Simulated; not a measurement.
Band structure of Y (P1, 4 atoms in the cell).

```
Y
1.0
    3.62122     0.00000     0.00000
   -1.81061     3.13607     0.00000
    0.00000     0.00000    11.65131
Y
4
Direct
  0.00247   0.98578   0.00691
  0.01651   0.01023   0.50118
  0.32926   0.65056   0.23634
  0.65177   0.35342   0.75557
```

Level of theory: PBE, PAW files (plane waves).

Settings: kpoints.mp_grid.grid = 6 6 2; hamiltonian.xc = pbe; hamiltonian.pseudopotentials = {kind: paw} (the program's default PAW files); scf.occupations.method = fermi_dirac; scf.occupations.width = 0.1 eV; kpoints.band_path.npoints = 8.

The starting cell was generated: these elements placed on a structure prototype, without a prior relaxation; it need not be a known phase or ordering of this composition. Its atoms were displaced at random from the sites of space group no. 194.

Levels in eV from the Fermi level, bands 19 to 26:
```tsv
point	19	20	21	22	23	24	25	26
Γ	-3.26	-1.90	0.47	0.68	1.07	1.58	1.60	1.64
M	-1.30	-1.19	-0.52	-0.42	-0.25	0.37	0.75	1.30
K	-0.55	-0.52	-0.50	-0.36	-0.34	-0.30	0.39	0.56
A	-2.29	-2.22	0.29	0.67	1.26	1.66	1.67	1.74
L	-1.51	-1.38	-0.61	-0.58	0.23	0.27	1.09	1.26
H	-0.53	-0.50	-0.50	-0.44	-0.40	-0.34	0.58	0.65
```

Bands cross the Fermi level along this path, so the cell is metallic at this level.

Keys are those of the program.
